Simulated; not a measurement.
Base system: HgS in the zinc blende structure (space group F-43m, No. 216; a = 5.876 Å). Axes: x, y, z lie along the cube axes.

Method: PBEsol, without spin-orbit coupling.

Strains are applied to the cell and any free atomic positions relax; under biaxial strain the out-of-plane vector relaxes too.

One change was made to it. Results:

The shortest interatomic distance is nearly the same (2.546 Å against 2.544 Å in the base); the energy is nearly the same; the pressure (mean of the normal stresses, compression positive) stays essentially unchanged (-0.1 GPa against 0.0 GPa in the base).

What was done to the base?
A) biaxial strain +1.50 %, plane normal [001], relaxed out of plane
B) biaxial strain +3.00 %, plane normal [001], relaxed out of plane
C) biaxial strain −3.00 %, plane normal [001], relaxed out of plane
D) biaxial strain +0.50 %, plane normal [001], relaxed out of plane

D, biaxial strain +0.50 %, plane normal [001], relaxed out of plane. For comparison, the energy relative to the base in the other runs: biaxial strain +1.50 %, plane normal [001], relaxed out of plane gives +1.4 meV/atom; biaxial strain +3.00 %, plane normal [001], relaxed out of plane gives +5.7 meV/atom; biaxial strain −3.00 %, plane normal [001], relaxed out of plane gives +6.2 meV/atom.

A case with no gap was solved on a k-mesh chosen for an insulator, which is coarse for it. No phonon test of stability was made. The final runs are not spin-polarised.
